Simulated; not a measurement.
**Amorphous zirconia (Zr₂₄O₄₈)**

A CHGNet melt-quench gave the starting glass, which DFT then relaxed. O atoms were pushed apart under 1.9 Å during the dynamics, to hinder bonds among them. The hot cell started wider than the set density and was brought back towards it in steps. It is the lowest in DFT energy of 2 quenches. It is a model cell: composition and starting density were chosen by hand, and all elements were melted together. No dispersion term was used. It was annealed in between by ab initio MD, 121 steps of 2.0 fs from 1815 K.

Methods: PBE, scalar-relativistic without spin-orbit coupling; r2SCAN, scalar-relativistic without spin-orbit coupling. Geometry, pressure, stress and energy are those of the PBE run. Its sampling: a 2×2×2 Γ-centred mesh; Fermi-Dirac width 0.02 eV; no spin polarisation. Other functionals are single points at the zone centre (r2SCAN at 500 eV), free to take moments where seeds were set. At PBE the levels at the filled edge of the gap are localised (band-tail or defect states).

```json
{
  "number_of_atoms_in_the_cell": "72",
  "Density (volume relaxed, without dispersion)": "5.06 g/cm^3",
  "volume_per_atom": "91.0 bohr³",
  "Pressure on a 2×2×2 Γ-centred mesh": "0.04 GPa",
  "Largest force and stress component on that mesh (the relaxation ran on the zone centre alone)": "0.08 eV/Å and 0.1 GPa",
  "Energy relative to monoclinic ZrO2 (lowest mix at this level among the phases computed, not always the ambient ones)": "0.188 eV/atom",
  "Level gap on a 2×2×2 Γ-centred mesh (PBE)": "3.60 eV",
  "Level gap at the zone centre (PBE)": "3.71 eV",
  "Level gap at the zone centre (r2SCAN)": "4.16 eV"
}
```

Neighbours within Zr-Zr 3.41 Å, Zr-O 2.80 Å, O-O 1.58 Å count as bonded. Two cations that share two anions don't count as bonded, nor two that share one unless they lie closer than Zr-Zr 3.32 Å.

* **Mean coordination of Zr by anions**: 6.33 (1 with 5, 15 with 6, 7 with 7, 1 with 8)
* **Mean coordination of O**: 3.17 (4 with 2, 32 with 3, 12 with 4)
* **Mean Zr-O bond**: 2.166 Å (spread 0.151 Å, 152 counted)
* **Bond angle at Zr**: mean 102.3°, spread 29.6°

Its density started from a set value of 4.92 g/cm³. The simulated quench (nominally 240 K/ps over its main leg) is rapid and tends to freeze in more defects than a deposited or slowly cooled glass has. Values belong to this one cell and scatter from quench to quench. Volume and shape were free in the relaxation.
